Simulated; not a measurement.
```xyz
9
Lattice="3.5413 0.0000 0.0000 -1.7707 3.0669 0.0000 0.0000 0.0000 31.5800" Properties=species:S:1:pos:R:3 pbc="T T T"
S      1.7707     1.0223     9.1929
Pt     0.0000     0.0000    10.4371
S      0.0000     2.0446    11.6722
S      0.0000     0.0000    14.5531
Pt     0.0000     2.0446    15.7901
S      1.7707     1.0223    17.0271
S      0.0000     2.0446    19.9077
Pt     1.7707     1.0223    21.1429
S     -1.7707     3.0669    22.3870
```

Methods: PBE+D3(BJ) (plane waves to 420 eV, PAW); PBE+D3(BJ) with spin-orbit coupling (plane waves to 420 eV, PAW). Geometries and values that name no level are of the first. Values not marked SOC have no spin–orbit coupling; PBE gaps are too small against experiment. Its k-point mesh 9×9×1, Fermi–Dirac width 0.01 eV. A dipole correction is on.

Q: Name the layers and their stacking, and give its gap.

A: 3 layers of PtS2, started at parallel, shifted by (1/3,2/3) (PtS2 octahedral (1T); facing atoms over hollows or bridges).
```
Item                                                                                                           Value
---------------------------------------------------------------------  ---------------------------------------------
step of the vacuum level across the stack (top less bottom)                                                  0.00 eV
PBE gap over the mesh and listed points off it                         1.08 eV, indirect (lowest direct gap 1.31 eV)
valence and conduction edges under the vacuum level of the lower face                               5.86 and 4.78 eV
PBE+SOC gap at the same geometry                                                                             1.11 eV
```
